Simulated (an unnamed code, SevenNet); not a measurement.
For ZrGe (Pnma, No. 62, 8 atoms in the cell; start mp-1025513), the machine-learned potential SevenNet-l3i5 (trained on PBE and PBE+U data) gives:

* **volume per atom**: 19.12 Å³/atom
* **formation enthalpy**: -0.811 eV/atom

What does LDA (unnamed code, plane waves, PAW) give for the same quantities?


- equilibrium volume per atom: 17.92 Å³/atom (falls by 6.3 %)
- formation enthalpy: -0.922 eV/atom (moves by -0.111 eV/atom)

Changes are worked out from the printed values.

Unless a cell is named, each level is at its own relaxed cell (SevenNet-l3i5 19.12, LDA 17.92 Å³/atom).

Caveats: the relaxation could not lower the start's symmetry, so the cell can be a saddle point above a distorted one (SevenNet-l3i5, LDA). The unnamed code's density-functional and Hartree–Fock values are scalar-relativistic unless marked +SOC, with PAW data made under PBE.

A start named mp-… is a Materials Project structure, which need not be a measured phase.
